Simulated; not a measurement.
Base system: AlP in the zinc blende structure (space group F-43m, No. 216).

```yaml
crystal:
  lattice:
    - [0.00000, 2.73931, 2.73931]
    - [2.73931, 0.00000, 2.73931]
    - [2.73931, 2.73931, 0.00000]
  atoms:
    - { symbol: P, position: [0.25000, 0.25000, 0.25000] }
    - { symbol: Al, position: [0.00000, 0.00000, 0.00000] }
```

The other end (x = 1) is BP in the zinc blende structure (space group F-43m, No. 216): 11.67 Å³/atom, gap 1.41 eV.

All numbers come from r2SCAN (PAW; 500 eV plane waves; scalar-relativistic without spin-orbit coupling).

Now apply this change: B replaces 75.0 % of the Al, ordered in a cell of 8 atoms (starting symmetry P-43m) and fully relaxed.

Starting cell:

```
AlB3P4
1.0
   -4.80776     0.00000     0.00000
    0.00000    -4.80776     0.00000
    0.00000     0.00000     4.80776
P B Al
4 3 1
Direct
  0.75000   0.75000   0.25000
  0.25000   0.75000   0.75000
  0.75000   0.25000   0.75000
  0.25000   0.25000   0.25000
  0.00000   0.00000   0.00000
  0.50000   0.00000   0.50000
  0.00000   0.50000   0.50000
  0.50000   0.50000   0.00000
```

Question: What does the calculation give for the mean first-shell distances after the change?

Answer: The mean first-shell distances comes out as Al–P 2.228 Å (end compound 2.372 Å), B–P 2.035 Å (end compound 1.964 Å).

Question: Predict the new gap character.

Answer: The gap character (in this cell's own zone, which can be folded) amounts to indirect, Γ → a point along ⟨100⟩, about 0.2 Å⁻¹ from Γ.

Question: What happens to the mixing energy?

Answer: The mixing energy comes out as +0.272 eV/atom.

Each cell is one ordered arrangement of few atoms, which overstates ordering effects compared with a random alloy. Whether these cells are dynamically stable was not tested. k-point labels follow each cell's own Brillouin zone.
